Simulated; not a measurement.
## O on the N site (broken-bond start) in zinc-blende BN

Calculation: PBE, PAW (plane waves to 420 eV). The supercell holds 64 host sites (2×2×2 repeats of the unit cell), with a 2×2×2 shifted k-point sampling for the final energies. Sites at the start: the N site; started 0.95 Å off site, one bond broken. Charged cells carry a point-charge image correction with potential alignment at far atoms. Dielectric constants: PBE linear response of the host. Host gap at this level: 4.46 eV. These values are not converged in cell size to better than tenths of an eV. PBE underestimates the host's gap, which shifts levels and can delocalise carriers. Spin–orbit coupling is left out. Each state is the lowest found from its start.

Formation energies E_f are given with the Fermi level at the valence-band maximum. Chemical conditions: B-rich (Δμ(N) = -2.35 eV, Δμ(O) = -3.95 eV, bounded by B2O3 (P3_121); only phases computed here count, gases as isolated molecules at 0 K); N-rich (Δμ(N) = 0.00 eV, Δμ(O) = -2.38 eV, bounded by B2O3 (P3_121); only phases computed here count, gases as isolated molecules at 0 K). Reference phases: N: N2 molecule in a box, O: O2 molecule in a box.

```
charge         moment (μB)  largest move off a lattice site (Å)  image correction with alignment (eV)  E_f, B-rich (eV)  E_f, N-rich (eV)
------  ------------------  -----------------------------------  ------------------------------------  ----------------  ----------------
+1      not spin-polarised                                 0.08                                  0.34             -0.60              0.18
0*                     1.0                                 0.37                                     –                 –                 –
−1†     not spin-polarised                                 0.59                                  0.18                 –                 –
```

* At charge 0 the extra electron was judged to occupy the conduction band, so no level is given. Yet one B–O contact stays stretched to 2.11 Å (the other three are 1.56 Å), while at charge +1 all four are 1.65 Å. The electron may thus be partly bound at the defect, and this cell doesn't settle whether the state is shallow.

† Not settled in this cell, so no level is given: charge −1: a large or scattered potential alignment.

No other site or start that was run ended lower by more than 0.1 eV.

Flagged in the runs: a doubtful potential alignment, a strain field that reaches the edge of the cell.
